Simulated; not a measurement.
## What tensor shear ε_xy = +1.71 % does to C

The reference is C in the diamond structure (space group Fd-3m, No. 227; a = 3.554 Å). Axes: x, y, z lie along the cube axes.

The change: tensor shear ε_xy = +1.71 % (engineering shear γ = 0.0342), atoms relaxed at fixed cell.

All numbers come from Kohn–Sham DFT with the PBEsol functional, run with PAW and 420 eV plane waves, no spin-orbit coupling. k-mesh 16×16×16 (Γ-centred); smearing 0.05 eV (Fermi–Dirac).

* **Volume per atom**: 5.61 Å³ (base 5.61 Å³)
* **Space group**: Imma (No. 74) (base Fd-3m (No. 227))
* **Shortest interatomic distance**: 1.523 Å (base 1.539 Å)
* **Energy relative to the base (free energy F)**: +12 meV/atom
* **Pressure (mean of the normal stresses, compression positive)**: 0.55 GPa (base 0.00 GPa)
* **Band gap**: 3.82 eV (base 4.03 eV)
* **Gap character**: indirect, Γ → Γ–X (75 % along)
* **Smallest direct gap**: 5.03 eV (base 5.57 eV)
* **Valence-band top at Γ (three highest levels, from the VBM)**: 0.00, -0.09, -0.13 eV (base 0.00, 0.00, 0.00 eV)
* **Valley order (the lowest conduction-band minima on the path, energy above the VBM, named in the base's zone)**: a point along [001], about 1.3 Å⁻¹ from Γ 3.82 eV; a point along [100], about 1.3 Å⁻¹ from Γ 3.97 eV; Γ 5.03 eV (base a point along ⟨100⟩, about 1.3 Å⁻¹ from Γ 4.03 eV)
* **Stress (xx, yy, zz, yz, xz, xy; compression positive)**: (0.79, 0.79, 0.07, 0.00, 0.00, -19.63) GPa

Final structure:

```xyz
2
Lattice="0.0304 1.7769 1.7769 1.7769 0.0304 1.7769 1.8073 1.8073 0.0000" Properties=species:S:1:pos:R:3 pbc="T T T"
C      0.0000     0.0000     0.0017
C      0.9036     0.9036     0.8867
```

The cells carry an imposed strain or load. No phonon test of stability was made. k-point labels follow each cell's own Brillouin zone.
